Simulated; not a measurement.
Starting structure for a constructed model of the (111) surface of fcc Ag, p(2x2) layer of Bi, one a cell, on the site that continues the host's stacking (bottom of the slab: a bare face, its two planes held).

```yaml
crystal:
  lattice:
    - [5.86677, 0.00000, 0.00000]
    - [-2.93338, 5.08077, 0.00000]
    - [0.00000, 0.00000, 31.00000]
  atoms:
    - { symbol: Ag, position: [0.16667, 0.83333, 0.26593] }
    - { symbol: Ag, position: [0.16667, 0.33333, 0.26593] }
    - { symbol: Ag, position: [0.66667, 0.83333, 0.26593] }
    - { symbol: Ag, position: [0.66667, 0.33333, 0.26593] }
    - { symbol: Ag, position: [0.33333, 0.66667, 0.34320] }
    - { symbol: Ag, position: [0.33333, 0.16667, 0.34320] }
    - { symbol: Ag, position: [0.83333, 0.66667, 0.34320] }
    - { symbol: Ag, position: [0.83333, 0.16667, 0.34320] }
    - { symbol: Ag, position: [0.50000, 0.50000, 0.42046] }
    - { symbol: Ag, position: [0.50000, 0.00000, 0.42046] }
    - { symbol: Ag, position: [0.00000, 0.50000, 0.42046] }
    - { symbol: Ag, position: [0.00000, 0.00000, 0.42046] }
    - { symbol: Ag, position: [0.66667, 0.33333, 0.49772] }
    - { symbol: Ag, position: [0.66667, 0.83333, 0.49772] }
    - { symbol: Ag, position: [0.16667, 0.33333, 0.49772] }
    - { symbol: Ag, position: [0.16667, 0.83333, 0.49772] }
    - { symbol: Ag, position: [0.83333, 0.16667, 0.57498] }
    - { symbol: Ag, position: [0.83333, 0.66667, 0.57498] }
    - { symbol: Ag, position: [0.33333, 0.16667, 0.57498] }
    - { symbol: Ag, position: [0.33333, 0.66667, 0.57498] }
    - { symbol: Ag, position: [0.00000, 0.00000, 0.65224] }
    - { symbol: Ag, position: [0.00000, 0.50000, 0.65224] }
    - { symbol: Ag, position: [0.50000, 0.00000, 0.65224] }
    - { symbol: Ag, position: [0.50000, 0.50000, 0.65224] }
    - { symbol: Bi, position: [0.16667, 0.83333, 0.73407] }
```

The numbers are results of PBE (plane waves to 420 eV, PAW), not measurements.

Set-up: 25 atoms, 14.5 Å thick at the start with caps and adatoms; mesh 8x8x1; 0.1 eV smearing; dipole correction on; 8 atoms held, the rest relaxed; held to the start's symmetry, so lower structures may exist; no spin, no spin-orbit, no U. Held atoms (counted from 1): 1, 2, 3, 4, 5, 6, 7, 8.

Which atoms move most when this structure relaxes, how far, and what energy is gained?

the energy falls by 0.35 eV. It is one candidate, not shown to be the stable structure of the face. Moves over a fifth of the largest (Å, atoms counted from 1):

```tsv
atom	Δx	Δy	Δz
Bi25	0.00	0.00	-0.42
Ag24	0.00	0.00	0.15
Ag21	-0.05	0.03	-0.07
Ag22	0.00	-0.05	-0.07
Ag23	0.05	0.03	-0.07
```

Path of the relaxation:

```tsv
step	E − E_final (eV)	largest force component (eV/Å)
1	0.351	1.577
2	0.077	0.779
3	0.024	0.392
4	0.015	0.475
5	0.000	0.049
6	0.000	0.004
```
